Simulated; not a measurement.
**Defect calculation: F on the O site + Sn vacancy (F_O+V_Sn) in rutile SnO2**

The numbers are results of PBE, PAW (plane waves to 420 eV), not measurements. The supercell holds 72 host sites (2×2×3 repeats of a cell of 6 atoms), with a 2×2×2 shifted k-point sampling for the final energies. Sites at the start: the O site; Sn 2.09 Å away. These values are not converged in cell size to better than tenths of an eV. Spin–orbit coupling is left out. PBE tends to spread holes over too many atoms, so the hole at charge −2 may be too delocalised and the distortion around it too small. Each state is the lowest found from its start.

The name describes the start; the neighbours show where the atoms ended.

```
charge         moment (μB)  largest move off a lattice site (Å)  neighbours of the last F atom of the defect at the end (Å)  above the lowest spin state (eV)
------  ------------------  -----------------------------------  ----------------------------------------------------------  --------------------------------
−2                     1.0                                 0.19                                            Sn 2.09, Sn 2.12                              0.00
−2                     1.0                                 0.19                                            Sn 2.09, Sn 2.12                              0.00
−3      not spin-polarised                                 0.21                                            Sn 2.09, Sn 2.13                              0.00
−3                     0.0                                 0.21                                            Sn 2.09, Sn 2.13                              0.00
```

Starting moments that weren't kept: charge −2 began with 3 μB and ended with 1.0; charge −3 began with 2 μB and ended with 0.0.

All states together cost about 5 core-hours (a rough figure).
